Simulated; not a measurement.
ZnO (wurtzite), pyramidal II {11-22} plane, cut in the gap of 1.06 Å between OO and ZnZn layers, slip along 1/3<11-23>. One fault in a tilted periodic cell of 20 layers (13.939 Å high, held); atoms relax along the normal alone, which with the held height raises the peaks somewhat. Slip vector 6.227 Å long. k-points: Γ-centred 5×4×2 mesh; occupations: Fermi-Dirac, 0.050 eV; spin polarisation not allowed. Scalar-relativistic, no spin-orbit coupling.

**Question.** What shape of the fault-energy line (peak, inner minima, steepest slope) does PBE give?

**Answer.** 
highest fault energy on the line: 1600 mJ/m² at 0.28 of the slip
first maximum (unstable fault energy): 1600 mJ/m² at 0.28
inner minima (faults that can rest on this line): 563 mJ/m² at 0.56
steepest rise (ideal shear stress of rigid slip, from neighbouring points): 17 GPa
pressure of the held cell at the peak: 4.78 GPa
(fraction of slip, γ (mJ/m²)): (0.000, 0); (0.056, 345); (0.111, 921); (0.167, 1357); (0.222, 1571); (0.278, 1599); (0.333, 1497); (0.389, 1317); (0.444, 1075); (0.500, 764); (0.556, 563); (0.611, 736); (0.667, 1007); (0.722, 1167); (0.778, 1140); (0.833, 953); (0.889, 656); (0.944, 273)
